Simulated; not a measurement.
The starting structures come from a database of crystals and need not be the phases stable at ambient conditions.

Input:

```
Ta2O5
1.0
    3.84085     0.00000     0.00000
    0.00000     3.87416     0.00000
    0.00000     0.00000    13.03732
Ta O
4 10
Cartesian
  0.00000   0.08798   1.90084
  0.00000   0.08798  11.13648
  1.92043   3.78618   4.61782
  1.92043   3.78618   8.41950
  1.92043   0.00798   2.41490
  1.92043   0.00798  10.62242
  0.00000   3.86618   4.10376
  0.00000   3.86618   8.93356
  0.00000   1.96672  11.09567
  0.00000   1.96672   1.94165
  1.92043   1.90744   8.46031
  1.92043   1.90744   4.57701
  1.92043   3.85479   6.51866
  0.00000   0.01937   0.00000
```

Space group of this cell: Pmmn. The cell is taken as given; by r2SCAN its mean pressure is -1.0 GPa.

All values below come from r2SCAN (plane waves, PAW).

The current runs along the normal of the first two printed vectors; no spin-orbit coupling. Scaled by the factor s: all lengths (ions clamped). Meshes 8×8×4 and 8×8 across the current in all rows.

```csv
s,mean pressure (GPa),band gap (eV)
0.98,15.3,2.97
1.00,-1.0,2.79
1.02,-13.3,?
```

**Question.** Take the slope of the band gap against ln s from the two given rows, extrapolate to s = 1.02, and say what the run there gives.

**Answer.** Slope = (2.97 − 2.79) / ln 0.98 = -8.91 eV. The line gives 2.79 + (-8.91) × ln 1.02 = 2.61 eV. The run gives 2.62 eV, which agrees with the line within the rounding of the gaps.
